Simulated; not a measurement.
System: Cu vacancy in zinc-blende CuI (charge state -1). Computed with PBE, PAW (plane waves to 420 eV).

Cell of 64 host sites held at the relaxed PBE lattice; one k-point at (0.250, 0.250, 0.250); Fermi-Dirac width 0.01 eV, spin-restricted; finite-size errors left in. Static, classical nuclei. Spin-orbit coupling is left out. The charge state is imposed; whether it is stable for some Fermi level was not computed. Forms of the defect that were not tried may lie lower.

Barriers: single points on a 2×2×2 k-point mesh shifted by half a step at the bands' geometries.

The only route run: one Cu atom jumps into the vacancy from a nearby Cu site; the atom moves 4.22 Å along (0.00, 0.49, -0.49) of the unit cell; the moving atom starts with neighbours I at 2.58, I at 2.64, I at 2.65, I at 2.66 Å and ends with I at 2.59, I at 2.64, I at 2.65, I at 2.66 Å. Its barrier is 0.40 eV. The saddle point's order was not checked, and it lies on a symmetry element of the cell, where a band can be held. The defect has 12 equivalent sites to jump to, 4.30 Å away. Attempt frequency: take 10 THz as a typical guess.

Task: Estimate the defect's diffusion coefficient at 1200 K (a formal extrapolation of the zinc-blende crystal, since real CuI is molten at this temperature), how far it wanders in 1 min, and how much an error of 0.1 eV in the barrier would matter.

Result: kT = 0.1034 eV, so each jump happens at Γ = ν exp(−E/kT) = 1.0e13 × exp(−3.87) ≈ 2.1e+11 s⁻¹. For uncorrelated jumps in a cubic host D = z λ² Γ / 6 = 12 × (4.30e-8 cm)² × 2.1e+11 / 6 ≈ 7.8e-04 cm²/s. The root-mean-square distance is √(6Dt) ≈ 0.5 cm. An error of 0.1 eV changes D by a factor exp(0.1/kT) ≈ 2.6, and the distance by its square root. This is the isolated defect's own diffusivity; trapping, its concentration and zero-point motion are left out.
